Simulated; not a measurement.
# Si vacancy + 1 H (4H silicon carbide host)

The numbers are results of PBE, PAW (plane waves to 420 eV), not measurements. The supercell holds 96 host sites (3×2×1 repeats of the unit cell), with a 2×2×2 shifted k-point sampling for the final energies. Sites at the start: the Si(h) site; 1 H on the vacancy's neighbours. Energies of charged states are corrected for periodic images (point charge plus alignment at distant sites). Dielectric constants: PBE linear response of the host. Host gap at this level: 2.23 eV. Finite-size and sampling errors can reach tenths of an eV here. The semilocal functional narrows the gap, so deep levels can fall outside it. Spin–orbit coupling is left out. Each state is the lowest found from its start.

Formation energies E_f are given with the Fermi level at the valence-band maximum. Chemical conditions: C-rich (Δμ(Si) = -0.41 eV, Δμ(H) = -0.32 eV, bounded by CH4 molecule; only phases computed here count, gases as isolated molecules at 0 K); Si-rich (Δμ(Si) = 0.00 eV, Δμ(H) = -0.22 eV, bounded by CH4 molecule; only phases computed here count, gases as isolated molecules at 0 K). Reference phases: H: H2 molecule in a box, Si: silicon.

| charge | moment (μB) | largest move off a lattice site (Å) | image correction with alignment (eV) | E_f, C-rich (eV) | E_f, Si-rich (eV) | above the lowest spin state (eV) |
|---|---|---|---|---|---|---|
| 0 | 1.0 | 0.22 | 0.00 | 5.62 | 5.93 | 0.00 |
| −1 | 0 in all, 0.33 on one atom | 0.20 | 0.38 | 6.48 | 6.79 | 0.00 |
| −1 | not spin-polarised | 0.19 | 0.38 | 6.59 | 6.90 | 0.11 |
| −2 | 1.0 | 0.15 | 1.10 | 8.02 | 8.33 | 0.00 |

Starting moments that weren't kept: charge −1 began with 2 μB and ended with 0.0, a broken-symmetry singlet. The triplet, the expected ground state of such a centre with four electrons in three carbon dangling bonds, was thus not obtained and may lie lower. The neutral quartet wasn't tried. "Lowest spin state" in the table means the lowest of those listed.

No other site or start that was run ended lower by more than 0.1 eV.

Transition levels above the valence-band maximum, both resting on the singlet for charge −1 (a lower triplet would bring (0/−1) down and (−1/−2) up): ε(0/−1) = 0.86 eV; ε(−1/−2) = 1.54 eV. On the lower envelope of the bound states, inside the gap: (0/−1) at 0.86 eV; (−1/−2) at 1.54 eV.

Flagged in the runs: a host whose relaxation on this sampling wasn't shown to rest.
